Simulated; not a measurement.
Take ZrSe2 in the CdI2 type structure (space group P-3m1, No. 164; a = 3.7351 Å, c = 6.0310 Å; layered, stacked along the Cartesian z axis) as the base. Axes: x lies along a and z along c of the hexagonal cell.

The values are results of PBE-D3(BJ) (PAW; 420 eV plane waves; spin-orbit coupling left out), earlier PAW set, not measurements.

Strains are applied to the cell and any free atomic positions relax.

One change was made to it. Results:

The pressure (mean of the normal stresses, compression positive) goes from zero to 5.6 GPa; the energy grows by 41 meV/atom.

Q: Which change produced these results?
A) uniaxial strain ε_yy = −0.65 %
B) isotropic strain −3.65 %
C) uniaxial strain ε_xx = −0.69 %
D) isotropic strain +1.22 %

A: B, isotropic strain −3.65 %. For comparison, the energy relative to the base in the other runs: isotropic strain +1.22 % gives +3.8 meV/atom; uniaxial strain ε_yy = −0.65 % gives +0.4 meV/atom; uniaxial strain ε_xx = −0.69 % gives +0.4 meV/atom.

No phonon test of stability was made. All final runs are without spin polarisation. Gaps under 0.05 eV, about the width of the smearing, are given as zero.
